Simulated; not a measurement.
Results of PBE-D4 (plane waves, PAW) for AlB2-type YB2.

Numerical settings: plane-wave cutoff 500 eV, scalar-relativistic PAW data made under PBE.

Computed at the level's own relaxed cell.

Question: What does this level give for the equilibrium volume per atom, equilibrium lattice constant a and c axis length?

Answer: 
equilibrium volume per atom: 11.77 Å³/atom
equilibrium lattice constant a: 3.269 Å
c axis length: 3.815 Å

Static lattice: no zero-point or thermal effects.
